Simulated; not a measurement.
Input and output of a self-consistent single point for SiF4 (I-43m, 5 atoms in the cell) (unnamed code)

Method of the run: HSE06, default PAW files made with PBE (plane waves; the unnamed code).

Input as run:

Unnamed-code input:
```yaml
# SiF4
crystal:
  lattice:
    - [-2.61170800, 2.61170800, 2.61170800]
    - [2.61170800, -2.61170800, 2.61170800]
    - [2.61170800, 2.61170800, -2.61170800]
  atoms:
    - { symbol: Si, position: [0.00000000, 0.00000000, 0.00000000] }
    - { symbol: F, position: [0.00000000, 0.65750000, 0.00000000] }
    - { symbol: F, position: [0.34250000, 0.34250000, 0.34250000] }
    - { symbol: F, position: [0.65750000, 0.00000000, 0.00000000] }
    - { symbol: F, position: [0.00000000, 0.00000000, 0.65750000] }
basis:
  ecutwfc: 420.0
kpoints:
  mp_grid: { grid: [6, 6, 6] }
hamiltonian:
  xc: hse06
  pseudopotentials: { kind: paw }
scf:
  occupations: { method: fixed }
output:
  forces: true
  eigenvalues: true
  stress: true
```

Output (repeated stretches shortened):

```
WARN output.stress: scf.convergence.dr2_threshold = 1e-7 eV (the SCF's general default) is looser than the 5e-10 eV advised for a printed stress (1e-10 eV for …
WARN output.stress: scf.exx.energy_threshold = 1e-6 eV is looser than the 5e-8 eV advised for a stress under a hybrid functional (1e-8 eV for each atom of the …
WARN dft: RAYON_NUM_THREADS=1 ignored (pool sized by the plan → 1); use --threads N
Pseudopotentials: kind: paw
Pseudopotential: Si, paw, valence charge 4
Pseudopotential: F, paw, valence charge 7
davidson cushion auto → on  (no smearing: the cushion is to keep the highest requested band from converging to the state above it …
Crystal: 5 atoms, lattice volume = 71.258 Å³
Basis set: ecut = 420 eV, 1433 PW (Γ), exchange–correlation on 64×64×64 points (8 copies of the dense FFT grid, shifted against one another)
Bands: 21, of which v1, the nominal top of the filled ones, is band 16 counted from 1 (15 counted from 0)
Symmetry: 24 space group operations
Space group: I-43m (ITA 217), of the structure as read, at distance tolerance 4.1e-5 Å
k-points: 16 of 216 (time reversal used)
PAW frozen core: Si, regenerated for the run's functional, and the local potential with it
PAW frozen core: F, regenerated for the run's functional, and the local potential with it
Initial density: superposition of atomic densities (neutral atoms: chi_scale 0, normalization atom), corrected by the library's trained network
Initial wavefunctions: pseudopotential atomic-orbital guess
Eigensolver: davidson
Functional: x = pbe(κ = 0.804, μ = 0.2195149727645171), c = pbe(β = 0.06672455060314922), warm-up for x = pbe(κ = 0.804, μ = 0.2195149727645171) + 0.25 (exact − pbe) at short range (hse, ω = 0.20786987370883472 Å⁻¹), c = pbe(β = [...]
   [... inner SCF lines left out ...]
SCF 1 stopped early in 2 iterations: F = -3873.746873 eV  dr2 = 2.66e-5
Functional: x = pbe(κ = 0.804, μ = 0.2195149727645171) + 0.25 (exact − pbe) at short range (hse, ω = 0.20786987370883472 Å⁻¹), c = pbe(β = 0.06672455060314922); HSE06 as pw.x's `hse` composes it (authors' and Libxc's form: `xc: wpbeh`)
Exchange kernel: α = 0.2500, screened, ω = 0.2079 Å⁻¹, Wigner–Seitz truncation, v(0) = 1046.9044 eV·Å³, q-mesh 6×6×6, nearest image of the exchange supercell L = 27.14 Å, pair-density grid 20×20×20, without the augmentation charges, whose exchange [...]
SCF 2 stopped early in 7 iterations: F = -3873.776518 eV  dr2 = 4.39e-7
hybrid outer 1: dexx = +1.009e-2 eV, tail = 1.34e-5 eV
Exchange kernel: α = 0.2500, screened, ω = 0.2079 Å⁻¹, Wigner–Seitz truncation, v(0) = 1046.9044 eV·Å³, q-mesh 6×6×6, nearest image of the exchange supercell L = 27.14 Å, pair-density grid 20×20×20, without the augmentation charges, whose exchange [...]
SCF 3 converged in 4 iterations: F = -3873.776811 eV  dr2 = 2.36e-10
hybrid outer 2: dexx = +2.710e-7 eV, tail = 6.79e-9 eV, Δε = 4.69e-4 eV (about 1.06e-5 eV left of the loop's levels), ΔF = 3.91e-3 eV/Å (tail 4.40e-4)
the search or the solves at the SCF's close seem to have found levels that the self-consistency loop had missed (the run counts 1) …
hybrid SCF converged: 2 outer / 11 inner (+2 warm-up), last move |dexx| = 2.71e-7 eV, tail = 6.79e-9 eV
Stability not checked (fock_operator)
Free energy (F): -3873.776811 eV
Frozen-core exchange: fock
Harris-Foulkes:  -3873.776811 eV  (|F-HF|=5.82e-11)
Internal energy: -3873.776811 eV  (E = F + TS)
E sigma→0 (E₀):  -3873.776811 eV
Fermi energy:    -4.031121 eV
--- Per-component energies (eV) ---
  E_band       = -354.859216
  E_kinetic    = 884.100860
  E_local      = -2902.704013  (includes V_loc(G=0)·N_el)
  E_nonlocal   = 311.068414
  E_hartree    = 1077.904993
  E_xc         = -300.561128
  E_vxc        = -363.144295  (∫ρ·V_xc dr)
  E_exx        = -113.380897  (= α·E_x^exact, valence–valence)
  E_paw        = -1278.927364  (= ΣΔE_a)
  E_vpaw       = -213.237305  (= ΣTr[D̂ρ^β])
  E_aug_tail   = 0.008359  (compensation charges beyond the density's cutoff)
  E_ewald      = -1551.106126
  E_core_change = -0.179908  (= ΣΔE_core)
  E_smearing   = -0.000000  (= −TS)
  E_closure    = -0.000001  (closes the sum)
  Σ components = -3873.776811   (vs F -3873.776811, Δ=-4.55e-13)
--- Forces (eV/Å), atoms counted from 1 ---
  atom   1  Si     0.00000000     0.00000000     0.00000000
  atom   2  F     -0.18756646     0.18756646    -0.18756646
  atom   3  F      0.18756646     0.18756646     0.18756646
  atom   4  F      0.18756646    -0.18756646    -0.18756646
  atom   5  F     -0.18756646    -0.18756646     0.18756646
  max |Σ_I F_I| component: 5.55e-17 eV/Å
--- Stress (GPa, compression-positive) ---
        3.579367      -0.000000       0.000000
        0.000000       3.579367       0.000000
        0.000000       0.000000       3.579367
  P = ⅓ Tr σ = 3.5794 GPa (35.794 kbar)
  The stress holds the Pulay correction. Without it, at fixed plane waves, as pw.x and ABINIT print it: P = 3.2602 GPa
--- Band table (eV; the first three rows and the last of 16) ---
  k-point 0: bands = ["-27.3437", "-26.0650", "-26.0650", "-26.0650", "-8.8843", "-7.7367", "-7.7367", "-7.7367", "-5.2160", "-5.2160", "-4.8890", "-4.8890", "-4.8890", "-4.8643", "-4.8643", "-4.8643", "6.4160", "13.0716", "13.0716", "13.0716", "13.2672"]
  k-point 1: bands = ["-27.2996", "-26.0980", "-26.0835", "-26.0659", "-9.0214", "-7.7574", "-7.6566", "-7.4506", "-5.4498", "-5.3653", "-5.1413", "-4.9668", "-4.9548", "-4.7695", "-4.6872", "-4.5944", "6.8853", "12.6931", "12.7667", "13.0028", "13.2162"]
  k-point 2: bands = ["-27.2007", "-26.1774", "-26.1181", "-26.0678", "-9.1855", "-7.7955", "-7.4398", "-6.9526", "-5.7362", "-5.6465", "-5.5482", "-5.1137", "-4.9968", "-4.6430", "-4.4774", "-4.3169", "8.0828", "11.5111", "12.1551", "12.8289", "13.1641"]
  k-point 15: bands = ["-26.9507", "-26.2151", "-26.2151", "-26.2151", "-9.4903", "-6.7375", "-6.7375", "-6.7375", "-6.3505", "-6.3505", "-5.7970", "-5.7970", "-5.7970", "-4.0311", "-4.0311", "-4.0311", "10.8981", "10.8981", "10.8981", "11.5714", "12.6416"]
```

The run converged, with 13 iterations in all over 3 SCF loops.

The starting cell comes from a database of computed structures (which also holds hypothetical and non-ambient phases and stackings), without a prior relaxation at this level. Its lattice was rescaled by a random factor within 2.5 % of one. With a pressure of about 4 GPa the cell is away from its equilibrium volume at this level. The unnamed code's pressure includes its estimate of the finite-basis (Pulay) stress.

Cost on one core of a shared machine: roughly 50 s.
